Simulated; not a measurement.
NH3 on the 1x1 (100) surface of rock-salt TiC (cut with top plane C + Ti), one in a 2x2 cell, energies for each (37.6 Å²). Energies are against NH3(g), without zero-point or thermal terms; each row is named by its start.

Host crystal: rock-salt TiC, a metal or without a clear band gap (PBE).

These are PBE (plane waves to 420 eV, PAW) values and carry that method's errors.

Slab: 36 atoms with the NH3, 6.6 Å thick at the start under the adsorbate (thin: gaps and levels are the slab's own); k 5x5x1, smearing 0.1 eV, dipole-corrected; 16 atoms held, the rest relaxed; each run with such symmetry as its start has; no spin, no spin-orbit, no U, no dispersion correction.

A negative adsorption energy means that the adsorbate is more stable on the surface than in its reference. Starts that drift may end in the same place. Heights count from the host atoms within 0.3 Å of the top one.

```csv
starting site,E_ads (eV),height (Å),nearest host atom (Å),bonded to,Δ work function (eV),lateral drift (Å)
top C,-0.07,3.58,C 3.56,none within bonding distance,-0.03,0.5
top Ti,-0.57,2.36,Ti 2.34,Ti,-1.75,0.0
hollow C-C-Ti-Ti,-0.04,3.53,C 3.56,none within bonding distance,-0.55,0.7
bridge C-Ti (span 2.2 Å),-0.57,2.36,Ti 2.33,Ti,-1.75,1.1
```
